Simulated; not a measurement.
Base system: K in the bcc (W type) structure (space group Im-3m, No. 229; a = 5.288 Å; relaxed with 0.1 eV smearing). Axes: x, y, z lie along the cube axes.

Calculations: PBE (PAW; 420 eV plane waves; spin-orbit coupling left out).

Base values:

| Quantity | Value |
|---|---|
| Pressure | 0.0 GPa |

Modification: uniaxial strain ε_zz = −1.00 %, all other strain components held at zero, atoms relaxed at fixed cell.

Q: Estimate the effect on the pressure.

A: The pressure (mean of the normal stresses, compression positive) is still 0.0 GPa.

Q: What does the calculation give for the energy relative to the base after the change?

A: The energy is nearly the same.

No phonon test of stability was made.
